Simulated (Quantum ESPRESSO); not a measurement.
A self-consistent single point of Cr (Im-3m, 1 atom in the cell) with Quantum ESPRESSO

Method: PBE, GBRV 1.5 ultrasoft (PBE) pseudopotentials (plane waves; Quantum ESPRESSO).

Input:

```fortran
&CONTROL
  calculation = 'scf'
  outdir = './tmp/'
  pseudo_dir = './'
  verbosity = 'high'
  tprnfor = .true.
  tstress = .true.
/
&SYSTEM
  ibrav = 3
  celldm(1) = 5.4739772241
  nat = 1
  ntyp = 1
  ecutwfc = 50
  ecutrho = 400
  occupations = 'smearing'
  smearing = 'fermi-dirac'
  degauss = 0.0099958
  nspin = 2
  starting_magnetization(1) = 0.214
/
&ELECTRONS
  conv_thr = 1.0d-10
  mixing_beta = 0.2
/
ATOMIC_SPECIES
Cr    51.9961  cr_pbe_v1.5.uspp.F.UPF
ATOMIC_POSITIONS {angstrom}
Cr    0.0000000000    0.0000000000    0.0000000000
K_POINTS {automatic}
11 11 11  0 0 0
```

Log, with long lists cut:

```
     G-vector sticks info
     --------------------
     sticks:   dense  smooth     PW     G-vecs:    dense   smooth      PW
     Sum         673     337    117                11033     3925     767

     bravais-lattice index     =            3
     lattice parameter (alat)  =       5.4740  a.u.
     unit-cell volume          =      82.0123 (a.u.)^3
     number of atoms/cell      =            1
     number of atomic types    =            1
     number of electrons       =        14.00
     number of Kohn-Sham states=           11
     kinetic-energy cutoff     =      50.0000  Ry
     charge density cutoff     =     400.0000  Ry
     scf convergence threshold =      1.0E-10
     mixing beta               =       0.2000
     number of iterations used =            8  plain     mixing
     Exchange-correlation=  SLA  PW   PBX  PBC
                           (   1   4   3   4   0   0   0)

     crystal axes: (cart. coord. in units of alat)
               a(1) = (   0.500000   0.500000   0.500000 )
               a(2) = (  -0.500000   0.500000   0.500000 )
               a(3) = (  -0.500000  -0.500000   0.500000 )

     reciprocal axes: (cart. coord. in units 2 pi/alat)
               b(1) = (  1.000000  0.000000  1.000000 )
               b(2) = ( -1.000000  1.000000  0.000000 )
               b(3) = (  0.000000 -1.000000  1.000000 )

     ./cr_pbe_v1.5.uspp.F.UPF
     Pseudo is Ultrasoft + core correction, Zval = 14.0
     Using radial grid of  857 points,  6 beta functions with:
     Q(r) pseudized with  8 coefficients,  rinner =    0.950   0.950   0.950
                                                       0.950   0.950

     atomic species   valence    mass     pseudopotential
     Cr               14.00    51.99610     Cr( 1.00)

     Starting magnetic structure
     atomic species   magnetization
     Cr              0.214

     48 Sym. Ops., with inversion, found

     point group O_h (m-3m)
     there are 10 classes
   Cartesian axes

     site n.     atom                  positions (alat units)
         1        Cr     tau(   1) = (   0.0000000   0.0000000   0.0000000  )

   Crystallographic axes

     site n.     atom                  positions (cryst. coord.)
         1        Cr     tau(   1) = (  0.0000000  0.0000000  0.0000000  )

     number of k points=    56  Fermi-Dirac smearing, width (Ry)=  0.0100
                       cart. coord. in units 2pi/alat
        k(    1) = (   0.0000000   0.0000000   0.0000000), wk =   0.0007513
        k(    2) = (   0.0000000  -0.0909091   0.0909091), wk =   0.0090158
        k(    3) = (   0.0000000  -0.1818182   0.1818182), wk =   0.0090158
   [... 53 lines left out ...]

     Dense  grid:    11033 G-vectors     FFT dimensions: (  32,  32,  32)

     Smooth grid:     3925 G-vectors     FFT dimensions: (  24,  24,  24)

     Initial potential from superposition of free atoms

     starting charge      13.0000, renormalised to      14.0000

     negative rho (up, down):  5.117E-04 3.313E-04

     Self-consistent Calculation

     iteration #  1     ecut=    50.00 Ry     beta= 0.20
     Davidson diagonalization with overlap

---- Real-time Memory Report at c_bands before calling an iterative solver
            79 MiB given to the printing process from OS
            24 MiB allocation reported by mallinfo(arena+hblkhd)
------------------
     ethr =  1.00E-02,  avg # of iterations =  4.1

     negative rho (up, down):  5.376E-04 4.232E-04

     total energy              =    -175.45726038 Ry
     estimated scf accuracy    <       2.20365410 Ry

     total magnetization       =     0.54 Bohr mag/cell
     absolute magnetization    =     0.55 Bohr mag/cell

     iteration #  2     ecut=    50.00 Ry     beta= 0.20
     Davidson diagonalization with overlap

---- Real-time Memory Report at c_bands before calling an iterative solver
            93 MiB given to the printing process from OS
            57 MiB allocation reported by mallinfo(arena+hblkhd)
------------------
     ethr =  1.00E-02,  avg # of iterations =  1.8

     negative rho (up, down):  5.136E-04 5.438E-04

     total energy              =    -175.28994020 Ry
     estimated scf accuracy    <       0.62722483 Ry

     total magnetization       =     0.64 Bohr mag/cell
     absolute magnetization    =     0.67 Bohr mag/cell

     iteration #  3     ecut=    50.00 Ry     beta= 0.20
     Davidson diagonalization with overlap

---- Real-time Memory Report at c_bands before calling an iterative solver
            93 MiB given to the printing process from OS
            57 MiB allocation reported by mallinfo(arena+hblkhd)
------------------
     ethr =  4.48E-03,  avg # of iterations =  2.4

     negative rho (up, down):  3.915E-04 5.047E-04

     total energy              =    -175.43051342 Ry
     estimated scf accuracy    <       0.07936878 Ry

     total magnetization       =     0.87 Bohr mag/cell
     absolute magnetization    =     0.88 Bohr mag/cell

   [... 14 blocks of this kind left out ...]

     iteration # 18     ecut=    50.00 Ry     beta= 0.20
     Davidson diagonalization with overlap

---- Real-time Memory Report at c_bands before calling an iterative solver
            94 MiB given to the printing process from OS
            59 MiB allocation reported by mallinfo(arena+hblkhd)
------------------
     ethr =  3.49E-11,  avg # of iterations =  2.2

     negative rho (up, down):  4.198E-04 4.199E-04

     total energy              =    -175.49318843 Ry
     estimated scf accuracy    <          1.1E-10 Ry

     total magnetization       =     0.00 Bohr mag/cell
     absolute magnetization    =     0.00 Bohr mag/cell

     iteration # 19     ecut=    50.00 Ry     beta= 0.20
     Davidson diagonalization with overlap

---- Real-time Memory Report at c_bands before calling an iterative solver
            94 MiB given to the printing process from OS
            59 MiB allocation reported by mallinfo(arena+hblkhd)
------------------
     ethr =  7.75E-13,  avg # of iterations =  2.5

     negative rho (up, down):  4.199E-04 4.199E-04

     Magnetic moment per site  (integrated on atomic sphere of radius R)
     atom   1 (R=0.357)  charge= 12.2567  magn=  0.0000

     End of self-consistent calculation

 ------ SPIN UP ------------

          k = 0.0000 0.0000 0.0000 (   459 PWs)   bands (ev):

   -53.5307 -24.3778 -24.3778 -24.3778  10.6533  17.5301  17.5301  17.5301
    19.4540  19.4540  40.2561

     occupation numbers
     1.0000   1.0000   1.0000   1.0000   1.0000   0.9974   0.9974   0.9974
     0.0003   0.0003   0.0000

          k = 0.0000-0.0909 0.0909 (   493 PWs)   bands (ev):

   -53.5173 -24.4422 -24.3979 -24.3781  10.9970  17.4017  17.5034  17.7584
    19.3202  19.4637  39.2846

     occupation numbers
     1.0000   1.0000   1.0000   1.0000   1.0000   0.9990   0.9979   0.9863
     0.0007   0.0003   0.0000

   [... 54 blocks of this kind left out ...]

 ------ SPIN DOWN ----------

          k = 0.0000 0.0000 0.0000 (   459 PWs)   bands (ev):

   -53.5307 -24.3778 -24.3778 -24.3778  10.6533  17.5301  17.5301  17.5301
    19.4540  19.4540  40.2562

     occupation numbers
     1.0000   1.0000   1.0000   1.0000   1.0000   0.9974   0.9974   0.9974
     0.0003   0.0003   0.0000

          k = 0.0000-0.0909 0.0909 (   493 PWs)   bands (ev):

   -53.5174 -24.4422 -24.3979 -24.3781  10.9971  17.4017  17.5034  17.7585
    19.3201  19.4637  39.2847

     occupation numbers
     1.0000   1.0000   1.0000   1.0000   1.0000   0.9990   0.9979   0.9863
     0.0007   0.0003   0.0000

   [... 54 blocks of this kind left out ...]

     the Fermi energy is    18.3405 ev

!    total energy              =    -175.49318844 Ry
     estimated scf accuracy    <          5.3E-12 Ry
     smearing contrib. (-TS)   =      -0.00405762 Ry
     internal energy E=F+TS    =    -175.48913082 Ry

     The total energy is F=E-TS. E is the sum of the following terms:
     one-electron contribution =     -60.48555246 Ry
     hartree contribution      =      37.69355211 Ry
     xc contribution           =     -22.39155431 Ry
     ewald contribution        =    -130.30557617 Ry

     total magnetization       =     0.00 Bohr mag/cell
     absolute magnetization    =     0.00 Bohr mag/cell

     convergence has been achieved in  19 iterations

     negative rho (up, down):  4.199E-04 4.199E-04

     Forces acting on atoms (cartesian axes, Ry/au):

     atom    1 type  1   force =     0.00000000    0.00000000    0.00000000

     Total force =     0.000000     Total SCF correction =     0.000000

     negative rho (up, down):  4.199E-04 4.199E-04
          total   stress  (Ry/bohr**3)                   (kbar)     P=     -113.71
  -0.00077296  -0.00000000   0.00000000         -113.71       -0.00        0.00
  -0.00000000  -0.00077296  -0.00000000           -0.00     -113.71       -0.00
   0.00000000  -0.00000000  -0.00077296            0.00       -0.00     -113.71

   JOB DONE.
```

The run converged in 19 iterations.

The starting cell was generated: these elements placed on a structure prototype, without a prior relaxation; it need not be a known phase or ordering of this composition. Its lattice was rescaled by a random factor within 2.5 % of one. The starting moments vanished: the run ended non-magnetic, which need not be the lowest state. With a pressure of about -11 GPa the cell is away from its equilibrium volume at this level.

Cost on one core of a shared machine: roughly 30 s.
